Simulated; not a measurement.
A junction of AgCl and AgBr (rock salt type) with the (001) plane, the lattice of AgCl, plain interfaces has a valence offset of +0.45 eV and a conduction offset of -0.24 eV (AgBr less AgCl; cell of 6/6 layers).

Plane-wave PAW runs of the program at 420 eV without spin–orbit coupling: superlattices relaxed at PBE give the line-up of the potential, and HSE06 the edges of the strained bulks, on coarser meshes and at the points of PBE's edges. Conduction edges are the lowest valleys, and lattices are PBE's, which mostly lie over measured ones. Materials are held in the type named, stable or not, and perovskites are cubic and untilted by symmetry.

The pair is picked from cases where an offset moves by 0.05 eV or more; larger jumps than 0.2 eV per 1 % of strain, or 0.6 eV, are left out as doubtful line-ups.

Q: How do they change on going to the (110) plane (cell of 7/7 layers)?

A: The valence offset stays within 0.05 eV, at +0.44 eV, and the conduction offset moves by +0.08 eV to -0.16 eV.
